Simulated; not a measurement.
# SnSe (model structure, from the GeS type, Pnma, No. 62): volume per atom by level of theory

No measured value is used here.

### Question
Put these levels in order of the volume per atom that they give for SnSe (model structure, from the GeS type, Pnma, No. 62), smallest first: PBE, PBE-D3(BJ), PBEsol.

### Answer
PBEsol (25.90 Å³/atom), PBE-D3(BJ) (26.25 Å³/atom), PBE (28.30 Å³/atom)

In the relaxed PBE-D3(BJ) structure an interatomic distance lies near a switch of the dispersion term, which can move the cell and so the volume at that level.

The program's density-functional and Hartree–Fock values are scalar-relativistic unless marked +SOC, with PAW data made under PBE.

A model structure was made by putting elements into a prototype or built by hand; it is no filed structure, need not be a known phase, and can be a saddle point held by its symmetry.
